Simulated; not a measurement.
## (Sr,Ba)TiO3: Ba₃Sr₅Ti₈O₂₄

A 40-atom cell of (Sr,Ba)TiO3 started in the perovskite structure, site fractions Sr 0.625, Ba 0.375, short-range order -0.60 in the first shell of the mixed sites (0 is random, a negative value favours unlike neighbours), space group P1 at the end.

Computed with PBE (plane waves to 420 eV, PAW). Spin–orbit coupling is left out; the runs are not spin-polarised; PBE gaps are too small against experiment. Its k-point mesh 3×3×3, Fermi–Dirac width 0.01 eV.

| Item | Result |
|---|---|
| volume per atom | 12.70 Å³ |
| O–Sr bonds | 2.818 Å on average, from 2.673 to 3.001 (60) |
| O–Ti bonds | 2.001 Å on average, from 1.870 to 2.145 (48) |
| Sr–Ti bonds | 3.452 Å on average, from 3.418 to 3.499 (40) |
| Ba–O bonds | 2.834 Å on average, from 2.756 to 2.949 (36) |
| check of the structure type | not passed: over a tenth of the atoms count other neighbours than the ideal type within 1.2 times their shortest bond (scaled by covalent radii), so no mixing enthalpy is given. The network is still that of perovskite, with six O around each Ti and twelve around each Sr and Ba, but all Ti atoms have moved off centre the same way (a polar distortion) |
| PBE gap over the mesh and listed points off it | 2.34 eV |

```yaml
crystal:
  lattice:
    - [7.98132, -0.01439, -0.01720]
    - [-0.01435, 7.96788, 0.01526]
    - [-0.01725, 0.01536, 7.99036]
  atoms:
    - { symbol: Sr, position: [0.99263, 0.00540, 0.00689] }
    - { symbol: Ba, position: [0.99632, 0.00168, 0.50311] }
    - { symbol: Sr, position: [0.99284, 0.50463, 0.00671] }
    - { symbol: Sr, position: [0.99258, 0.50491, 0.50744] }
    - { symbol: Ba, position: [0.49618, 0.00168, 0.00297] }
    - { symbol: Sr, position: [0.49151, 0.00585, 0.50816] }
    - { symbol: Sr, position: [0.49209, 0.50488, 0.00691] }
    - { symbol: Ba, position: [0.49621, 0.50160, 0.50310] }
    - { symbol: Ti, position: [0.23940, 0.25817, 0.25675] }
    - { symbol: Ti, position: [0.23935, 0.25821, 0.76013] }
    - { symbol: Ti, position: [0.23933, 0.75565, 0.25749] }
    - { symbol: Ti, position: [0.23937, 0.75478, 0.76013] }
    - { symbol: Ti, position: [0.74189, 0.25814, 0.25758] }
    - { symbol: Ti, position: [0.74276, 0.25819, 0.76013] }
    - { symbol: Ti, position: [0.74172, 0.75588, 0.25774] }
    - { symbol: Ti, position: [0.74204, 0.75561, 0.76020] }
    - { symbol: O, position: [0.25103, 0.24750, 0.99374] }
    - { symbol: O, position: [0.25323, 0.24509, 0.49243] }
    - { symbol: O, position: [0.25147, 0.74089, 0.99369] }
    - { symbol: O, position: [0.25127, 0.74467, 0.49268] }
    - { symbol: O, position: [0.75752, 0.24725, 0.99371] }
    - { symbol: O, position: [0.75381, 0.24694, 0.49272] }
    - { symbol: O, position: [0.75672, 0.74150, 0.99378] }
    - { symbol: O, position: [0.75535, 0.74323, 0.49273] }
    - { symbol: O, position: [0.25100, 0.99257, 0.24474] }
    - { symbol: O, position: [0.25350, 0.99232, 0.74561] }
    - { symbol: O, position: [0.25210, 0.49343, 0.24130] }
    - { symbol: O, position: [0.25139, 0.49350, 0.74750] }
    - { symbol: O, position: [0.75605, 0.99257, 0.24289] }
    - { symbol: O, position: [0.75416, 0.99257, 0.74807] }
    - { symbol: O, position: [0.75657, 0.49349, 0.24252] }
    - { symbol: O, position: [0.75773, 0.49343, 0.74677] }
    - { symbol: O, position: [0.00516, 0.24701, 0.24148] }
    - { symbol: O, position: [0.00513, 0.24736, 0.74768] }
    - { symbol: O, position: [0.00510, 0.74157, 0.24233] }
    - { symbol: O, position: [0.00518, 0.74087, 0.74724] }
    - { symbol: O, position: [0.50610, 0.24706, 0.24492] }
    - { symbol: O, position: [0.50640, 0.24503, 0.74583] }
    - { symbol: O, position: [0.50611, 0.74297, 0.24339] }
    - { symbol: O, position: [0.50616, 0.74456, 0.74782] }
```
